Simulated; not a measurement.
A computed series for PbSe: pressure series

The parent structure is PbSe in the rock salt structure (space group Fm-3m, No. 225; a = 6.218 Å).

Cell and atoms are relaxed at each pressure.

Method: PBE (plane waves to 420 eV, PAW, without spin-orbit coupling).

Notes on the quantities. enthalpy: H = E + PV relative to the base's energy.

```tsv
change	electron mass	band gap	enthalpy	lattice parameter a	hole mass
base	0.15 mₑ along k, 0.12 mₑ across (at L)	0.43 eV	–	6.218 Å	0.18 mₑ along k, 0.11 mₑ across (at L)
pressure −2 GPa	0.19 mₑ along k, 0.13 mₑ across (at L)	0.56 eV	-0.38 eV/atom	6.317 Å	0.25 mₑ along k, 0.13 mₑ across (at L)
pressure −1 GPa	0.17 mₑ along k, 0.13 mₑ across (at L)	0.50 eV	-0.19 eV/atom	6.265 Å	0.21 mₑ along k, 0.12 mₑ across (at L)
pressure 0.9 GPa	0.13 mₑ along k, 0.12 mₑ across (at L)	0.38 eV	+0.17 eV/atom	6.180 Å	0.16 mₑ along k, 0.11 mₑ across (at L)
pressure 2.1 GPa	0.11 mₑ along k, 0.12 mₑ across (at L)	0.30 eV	+0.39 eV/atom	6.133 Å	0.13 mₑ along k, 0.10 mₑ across (at L)
pressure 4.5 GPa	0.065 mₑ along k, 0.12 mₑ across (at L)	0.17 eV	+0.81 eV/atom	6.052 Å	0.070 mₑ along k, 0.088 mₑ across (at L)
```

Spin-orbit coupling, left out here, narrows the gap of PbSe at L markedly, by an amount comparable to the gaps listed, and changes the masses too. Load acts through the strain it causes; cell and atoms are relaxed under it. Masses are band curvatures over ±0.01 Å⁻¹ around the edge. Along k means along the line from Γ to the band edge. Stability against distortions was not tested. The small gap at 4.5 GPa could close or invert once spin-orbit coupling is included, so the trend with pressure is more telling than the gaps themselves.

The program is an electronic-structure code.
